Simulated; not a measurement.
Base system: GaN in the zinc blende structure (space group F-43m, No. 216).

```yaml
crystal:
  lattice:
    - [0.00000, 2.24904, 2.24904]
    - [2.24904, 0.00000, 2.24904]
    - [2.24904, 2.24904, 0.00000]
  atoms:
    - { symbol: N, position: [0.75000, 0.75000, 0.75000] }
    - { symbol: Ga, position: [0.00000, 0.00000, 0.00000] }
```

The other end (x = 1) is InN in the zinc blende structure (space group F-43m, No. 216): 15.50 Å³/atom, gap zero; this end may not be an ambient phase.

Calculations: PBEsol (plane waves to 420 eV, PAW, no SOC).

For the base:

| Property | Value |
|---|---|
| Band gap | 1.70 eV |
| Valence-band top at Γ | 0.00, 0.00, 0.00 eV |

Perturbation: In replaces 25.0 % of the Ga, ordered in a cell of 8 atoms (starting symmetry Amm2) and fully relaxed.

Tabulated Pauling electronegativity and covalent radius: Ga 1.81, 1.22 Å; In 1.78, 1.42 Å.

Starting cell:

```yaml
crystal:
  lattice:
    - [0.00000, -2.31500, -2.31500]
    - [-4.63001, 2.31500, -2.31500]
    - [4.63001, 2.31500, -2.31500]
  atoms:
    - { symbol: N, position: [0.50000, 0.62500, 0.37500] }
    - { symbol: N, position: [0.00000, 0.62500, 0.87500] }
    - { symbol: N, position: [0.00000, 0.12500, 0.37500] }
    - { symbol: N, position: [0.50000, 0.12500, 0.87500] }
    - { symbol: Ga, position: [0.00000, 0.00000, 0.00000] }
    - { symbol: Ga, position: [0.50000, 0.00000, 0.50000] }
    - { symbol: In, position: [0.50000, 0.50000, 0.00000] }
    - { symbol: Ga, position: [0.00000, 0.50000, 0.50000] }
```

**Question.** Estimate the effect on the mixing energy.

**Answer.** The mixing energy comes out as +0.05 eV/atom (to 0.01 eV only: unlike meshes or grids).

**Question.** Estimate the effect on the band gap.

**Answer.** The band gap drops by 0.93 eV (1.70 eV → 0.77 eV).

**Question.** How does this affect the valence-band top at Γ?

**Answer.** The valence-band top at Γ (three highest levels, from the VBM) becomes 0.00, -0.13, -0.19 eV (base: 0.00, 0.00, 0.00 eV).

**Question.** Estimate the effect on the mean first-shell distances.

**Answer.** The mean first-shell distances is Ga–N 1.972 Å (end compound 1.948 Å), In–N 2.102 Å (end compound 2.159 Å).

Each cell is one ordered arrangement of few atoms, which overstates ordering effects compared with a random alloy. Whether these cells are dynamically stable was not tested. All final runs are without spin polarisation. This is not the structure that GaN has at room temperature and ambient pressure. This is not the structure that InN has at room temperature and ambient pressure. A zero or small gap of InN can be the functional's error rather than a property of the material.

The program is a quantum-chemistry and plane-wave code.
